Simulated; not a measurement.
**Response to strain in CdTe**

Consider CdTe in the zinc blende structure (space group F-43m, No. 216; a = 6.5578 Å). Axes: x, y, z lie along the cube axes.

Strains are applied to the cell and any free atomic positions relax; under biaxial strain the out-of-plane vector relaxes too.

Method: r2SCAN (plane waves to 500 eV, PAW, no spin-orbit coupling).

Candidates:
(a) biaxial strain −1.67 %, plane normal [111], relaxed out of plane
(b) biaxial strain −1.25 %, plane normal [111], relaxed out of plane
(c) biaxial strain −0.42 %, plane normal [111], relaxed out of plane
(d) biaxial strain −0.83 %, plane normal [111], relaxed out of plane
(e) biaxial strain −2.08 %, plane normal [111], relaxed out of plane

Q: Order them by out-of-plane strain, highest first.

A: (e) biaxial strain −2.08 %, plane normal [111], relaxed out of plane (+1.71 %), (a) biaxial strain −1.67 %, plane normal [111], relaxed out of plane (+1.37 %), (b) biaxial strain −1.25 %, plane normal [111], relaxed out of plane (+1.02 %), (d) biaxial strain −0.83 %, plane normal [111], relaxed out of plane (+0.67 %), (c) biaxial strain −0.42 %, plane normal [111], relaxed out of plane (+0.34 %)

Stability against distortions was not tested.

The program is a code for electronic structure.
